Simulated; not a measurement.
**A computed series for Sn: alloy series**

Start from Sn in the diamond structure (space group Fd-3m, No. 227).

```xyz
2
Lattice="0.0000 3.3277 3.3277 3.3277 0.0000 3.3277 3.3277 3.3277 0.0000" Properties=species:S:1:pos:R:3 pbc="T T T"
Sn     1.6638     1.6638     1.6638
Sn     0.0000     0.0000     0.0000
```

The other end (x = 1) is Ge in the diamond structure (space group Fd-3m, No. 227): 23.91 Å³/atom, gap zero.

Ge replaces a fraction x of Sn; each row is one arrangement (x, atoms in the cell, starting space group or random), fully relaxed.

Level of theory: DFT with PBE, PAW potentials and a 420 eV plane-wave cutoff, scalar-relativistic without spin-orbit coupling.

Candidates:
(a) x(Ge) = 0.625, 8 atoms, I-42m
(b) x(Ge) = 0.375, 8 atoms, Amm2
(c) x(Ge) = 0.167, 6 atoms, Imm2
(d) x(Ge) = 0.5, 8 atoms, R3m

Before the change:

```
Item               Result
---------------  --------
Volume per atom  36.85 Å³
```

Order them by volume per atom, lowest first.

(a) x(Ge) = 0.625, 8 atoms, I-42m (28.39 Å³), (d) x(Ge) = 0.5, 8 atoms, R3m (30.10 Å³), (b) x(Ge) = 0.375, 8 atoms, Amm2 (31.77 Å³), (c) x(Ge) = 0.167, 6 atoms, Imm2 (34.46 Å³)

Each cell is one ordered arrangement of few atoms, which overstates ordering effects compared with a random alloy. Whether these cells are dynamically stable was not tested. The final runs are not spin-polarised. A zero or small gap of Sn3Ge5 and Ge can be the functional's error rather than a property of the material.
